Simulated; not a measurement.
A structure of wurtzite GaN, (0001) cell, strained to InN (held in plane at the lattice of InN) off equilibrium:

```xyz
4
Lattice="3.5808 0.0000 0.0000 -1.7904 3.1010 0.0000 0.0000 0.0000 4.8277" Properties=species:S:1:pos:R:3 pbc="T T T"
Ga     0.0000     2.0674     0.0000
N      0.0000     2.0674     1.8152
Ga     1.7904     1.0337     2.4139
N      1.7904     1.0337     4.2291
```

Method: PBE (plane waves to 420 eV, PAW). Scalar-relativistic, without spin–orbit coupling. Its k-point mesh 12×12×7, Fermi–Dirac width 0.01 eV.

Q: What forces act on the atoms (eV/Å, in the order given), and what is the pressure?

A: 
| atom | Fx | Fy | Fz |
|---|---|---|---|
| Ga1 | 0.000 | 0.000 | -2.147 |
| N2 | 0.000 | 0.000 | 2.147 |
| Ga3 | 0.000 | 0.000 | -2.147 |
| N4 | 0.000 | 0.000 | 2.147 |

Pressure: -9.04 GPa.
